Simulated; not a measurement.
Base system: PbF2 in the fluorite structure (space group Fm-3m, No. 225; a = 5.8987 Å).

Method: PBEsol (PAW, scalar-relativistic without spin-orbit coupling).

Before the change:

Gap character: indirect, W → X

The change: an isotropic linear strain of +2.00 %; the atoms relax in the strained cell.

**Question.** Estimate the effect on the gap character.

**Answer.** The gap character goes from indirect, W → X to indirect, L → X.

**Question.** How does this affect the electron mass?

**Answer.** The electron mass (at X) falls from 3.2 to 2.3 mₑ along k and stays at about 0.49 mₑ across.

With Pb present, leaving out spin-orbit coupling can change the band edges. Masses are band curvatures over ±0.01 Å⁻¹ around the edge. Along k means along the line from Γ to the band edge. Whether these cells are dynamically stable was not tested.
